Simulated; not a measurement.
Results of HSE06 form with 35 % exact exchange (plane waves, PAW) for GeSiC₂ (model structure, from the AlGaN2 type, P-4m2, No. 115).

Input file:

Input:
```yaml
crystal:
  lattice:
    - [3.1558090545, 0.0, 0.0]
    - [0.0, 3.1558090545, 0.0]
    - [0.0, 0.0, 4.4531292387]
  atoms:
    - { symbol: Ge, position: [0.5, 0.5, 0.5] }
    - { symbol: Si, position: [0.0, 0.0, 0.0] }
    - { symbol: C, position: [0.5, 0.0, 0.7636423863] }
    - { symbol: C, position: [0.0, 0.5, 0.2363576137] }
basis:
  ecutwfc: 460
  ecutrho_ratio: 4
  xc_grid: 2
kpoints:
  mp_grid: { grid: [8, 8, 6] }
hamiltonian:
  xc: { preset: hse06, exx: 0.35 }
  dispersion: none
  pseudopotentials: { kind: paw }
scf:
  occupations: { method: fermi_dirac, width: 0.01 }
  convergence: { dr2_threshold: 0.0000000004 }
output:
  forces: true
  stress: true
  eigenvalues: true
```

Excerpt of the program's output:

```
WARN output.stress: scf.exx.energy_threshold = 1e-6 eV is looser than the 4e-8 eV advised for a stress under a hybrid functional (1e-8 eV for each atom of the …
Crystal: 4 atoms, lattice volume = 44.349 Å³
Basis set: ecut = 460 eV, 999 PW (Γ), exchange–correlation on 48×48×64 points (8 copies of the dense FFT grid, shifted against one another)
Bands: 17, of which v1, the nominal top of the filled ones, is band 13 counted from 1 (12 counted from 0)
Symmetry: 8 space group operations
Space group: P-4m2 (ITA 115), of the structure as read, at distance tolerance 3.5e-5 Å
k-points: 60 of 384 (time reversal used)
SCF iter   1: F=—  HF=-5432.158744 eV  |F-HF|=—  |Δ(HF+E_count)|=         —  Δρ=3.05e-3  dr2=3.60e-3
SCF iter   2: F=—  HF=-5432.158246 eV  |F-HF|=—  |Δ(HF+E_count)|=   4.98e-4  Δρ=1.14e-3  dr2=3.25e-4
  ...
Crystal: 4 atoms, lattice volume = 44.349 Å³
Initial density: handed on by an earlier stage of this run
Functional: x = pbe(κ = 0.804, μ = 0.2195149727645171) + 0.35 (exact − pbe) at short range (hse, ω = 0.20786987370883472 Å⁻¹), c = pbe(β = 0.06672455060314922)
Crystal: 4 atoms, lattice volume = 44.349 Å³
SCF 3 converged in 7 iterations: F = -5434.499501 eV  dr2 = 6.76e-11
Crystal: 4 atoms, lattice volume = 44.349 Å³
SCF iter   1: F=—  HF=-5434.499501 eV  |F-HF|=—  |Δ(HF+E_count)|=         —  Δρ=3.46e-6  dr2=2.71e-9
SCF iter   2: F=-5434.499501 eV  HF=-5434.499501 eV  |F-HF|=2.19e-10  |Δ(HF+E_count)|=   1.29e-9  Δρ=8.00e-7  dr2=3.03e-10
SCF 4 converged in 2 iterations: F = -5434.499501 eV  dr2 = 3.03e-10
Free energy (F): -5434.499501 eV
Internal energy: -5434.499501 eV  (E = F + TS)
E sigma→0 (E₀):  -5434.499501 eV
Fermi energy:    11.041047 eV
--- Forces (eV/Å), atoms counted from 1 ---
  atom   1  Ge    -0.00000000     0.00000000     0.00000000
  atom   2  Si    -0.00000000     0.00000000     0.00000000
  atom   3  C      0.00000000     0.00000000    -0.07138860
  atom   4  C      0.00000000     0.00000000     0.07138860
--- Stress (GPa, compression-positive) ---
       -2.839550       0.000000      -0.000000
        0.000000      -2.839550       0.000000
       -0.000000       0.000000      -2.695786
  P = ⅓ Tr σ = -2.7916 GPa (-27.916 kbar)
```

The PAW data were made under PBE.

Note: the cell keeps the symmetry of its start, so it can be a saddle point. Note: cell and atoms aren't relaxed at this level (largest force 0.07 eV/Å, pressure -2.8 GPa).

Cost on a shared machine: about 5 core-minutes (a rough figure).

A model structure was made by putting elements into a prototype or built by hand; it is no filed structure, need not be a known phase, and can be a saddle point held by its symmetry.
